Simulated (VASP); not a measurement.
LaB6: transverse stress against strain

LaB6 (cab6, Pm-3m, 10.070 Å³/atom and stress up to 0.06 GPa in the relaxed cell, cube axes along x, y and z) under an equal strain ε along x and y, with z held. PBEsol in VASP (plane waves, PAW), 600 eV, 12×12×12 Γ-centred mesh, Methfessel-Paxton smearing 0.10 eV; ions are relaxed within the symmetry of each strained cell, while the unstrained cell keeps residual forces of 0.024 eV/Å. Stress is positive for a compressed cell.

Here s stands for strain and y for stress zz.

```csv
strain (%),stress zz (GPa)
-3.00,?
-1.50,0.79
-1.00,0.50
0.00,-0.06
0.50,-0.30
1.00,-0.54
1.50,-0.78
```

Fit y of the 6 rows that show it with a straight line. Means: s 0.083333, y -0.065. About the means, the sum of products is -3.5125 and the sum of squares of s is 6.7083; the slope is their ratio. Least squares gives y = -0.021 - 0.5236·s. Residuals (row less fit): 0.026, -0.003, -0.039, -0.017, 0.005, 0.026; standard error 0.028 (degrees of freedom: 4). The slope gives the elastic constant 2C12 = about 52 GPa.

Predict the withheld y at s = -3.00 from the fit, and compare with the calculation.

y = -0.021 - 0.5236 × (-3.0) = 1.550 GPa. The calculation gives 1.74 GPa, 0.190 GPa above the prediction (7.5 % of the range of y in the table). The row lies outside the fitted rows, so this is an extrapolation. From the scatter of the fitted rows alone, a prediction at this place has a standard error of 0.045 GPa, so the miss is 4.2 times that.

A polynomial of degree 2 through the 11 other runs of the series gives 1.73 there, so most of the miss is curvature that the fit leaves out. In a metal these values are sensitive to mesh and smearing; energies are taken to zero smearing, stresses follow the free energy. For LaB6: the electron count is odd and the run is not spin-polarised, which forces a metal. Rows are the converged runs of the series near zero and its far end, less any strained ones whose ions stayed unrelaxed; series whose fitted rows scatter by over a few per cent of the range, as at a crossing or softening among them, aren't shown in this form. Most that stay on the fit to the last digits aren't either.
